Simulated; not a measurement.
A structure of Ni 3C slid on a slip plane (started ferromagnetic) off equilibrium:

```yaml
crystal:
  lattice:
    - [2.48804, 0.00000, 0.00000]
    - [-1.24402, 2.15471, 0.00000]
    - [0.00000, 1.14918, 18.28332]
  atoms:
    - { symbol: Ni, position: [0.00000, 0.00000, 0.00000], spin: 0.7 }
    - { symbol: Ni, position: [0.30370, 0.60741, 0.11111], spin: 0.7 }
    - { symbol: Ni, position: [0.60741, 0.21482, 0.22222], spin: 0.7 }
    - { symbol: Ni, position: [0.91111, 0.82222, 0.33333], spin: 0.7 }
    - { symbol: Ni, position: [0.21481, 0.42963, 0.44444], spin: 0.7 }
    - { symbol: Ni, position: [0.51852, 0.03704, 0.55556], spin: 0.7 }
    - { symbol: Ni, position: [0.82222, 0.64444, 0.66667], spin: 0.7 }
    - { symbol: Ni, position: [0.12593, 0.25185, 0.77778], spin: 0.7 }
    - { symbol: Ni, position: [0.42963, 0.85926, 0.88889], spin: 0.7 }
```

All values below come from PBE (plane waves to 420 eV, PAW). Spin–orbit coupling is left out. Its k-point mesh 21×21×3, Fermi–Dirac width 0.05 eV.

What forces act on the atoms (eV/Å, in the order given)?


| atom | Fx | Fy | Fz |
|---|---|---|---|
| Ni1 | 0.000 | 0.141 | 0.175 |
| Ni2 | 0.000 | 0.004 | 0.038 |
| Ni3 | 0.000 | -0.003 | -0.014 |
| Ni4 | 0.000 | -0.001 | 0.001 |
| Ni5 | 0.000 | 0.000 | 0.000 |
| Ni6 | 0.000 | 0.001 | -0.001 |
| Ni7 | 0.000 | 0.003 | 0.014 |
| Ni8 | 0.000 | -0.004 | -0.038 |
| Ni9 | 0.000 | -0.141 | -0.175 |
